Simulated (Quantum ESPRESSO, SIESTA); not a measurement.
A SIESTA input for a self-consistent single point of TiB2 (P1, 3 atoms in the cell) (DFT, GGA PBEsol, numerical atomic orbitals DZP, PseudoDojo PBEsol standard norm-conserving potentials (rewritten from UPF to PSML)):

```
# files in the folder: Ti.psml B.psml (PseudoDojo PBEsol standard)
SystemName  TiB2
SystemLabel tib2

NumberOfAtoms                3
NumberOfSpecies              2
%block ChemicalSpeciesLabel
  1 22 Ti
  2 5 B
%endblock ChemicalSpeciesLabel
LatticeConstant              1.0 Bohr
%block LatticeVectors
     5.718178972    0.000000000    0.000000000
    -2.859089486    4.952087781    0.000000000
     0.000000000    0.000000000    6.101491019
%endblock LatticeVectors
AtomicCoordinatesFormat      Ang
%block AtomicCoordinatesAndAtomicSpecies
     0.020302477    0.004981631    0.000816879  1
    -0.016468624    1.738395416    1.624817156  2
     1.509128121    0.877154953    1.603135965  2
%endblock AtomicCoordinatesAndAtomicSpecies

XC.functional                GGA
XC.authors                   PBEsol
PAO.BasisSize                DZP
PAO.EnergyShift              0.01 Ry
MeshCutoff                   350 Ry
%block kgrid.MonkhorstPack
    8   0   0  0.0
    0   8   0  0.0
    0   0   7  0.0
%endblock kgrid.MonkhorstPack
OccupationFunction           FD
ElectronicTemperature        0.05 eV

MaxSCFIterations             150
SCF.Mixer.Method             Pulay
SCF.Mixer.Weight             0.25
SCF.Mixer.History            6
SCF.DM.Tolerance             1.0E-04
Diag.ParallelOverK           true
WriteForces                  true
Charge.Mulliken              end
```

Question: Give the Quantum ESPRESSO input for the same structure, mesh, smearing and functional.

Answer: This is the input that was run; spellings and numerical settings could be chosen otherwise.

```fortran
&control
    calculation = 'scf',
    outdir = './out',
    pseudo_dir = './',
    tprnfor = .true.,
    tstress = .true.,
/
&system
    ibrav = 0,
    nat = 3,
    ntyp = 2,
    ecutwfc = 50,
    ecutrho = 400,
    occupations = 'smearing',
    smearing = 'fd',
    degauss = 0.0036749,
/
&electrons
    conv_thr = 1.0d-10,
    mixing_beta = 0.4,
/
ATOMIC_SPECIES
Ti    47.8670  ti_pbesol_v1.4.uspp.F.UPF
B     10.8100  b_pbesol_v1.4.uspp.F.UPF
ATOMIC_POSITIONS crystal
Ti    0.00766000    0.00190100    0.00025300
B     0.32624500    0.66337500    0.50323100
B     0.66609400    0.33472400    0.49651600
K_POINTS automatic
8 8 7  0 0 0
CELL_PARAMETERS bohr
   5.71817897     0.00000000     0.00000000
  -2.85908949     4.95208778     0.00000000
   0.00000000     0.00000000     6.10149102
```

Basis, cutoffs, solver keys and any potentials are the target program's own. This input uses DFT, PBEsol, plane waves, GBRV 1.5 ultrasoft (PBESOL) pseudopotentials.

The starting cell comes from a database of computed structures (which also holds hypothetical and non-ambient phases and stackings), without a prior relaxation at this level. Its atoms were displaced at random from the sites of space group no. 191.
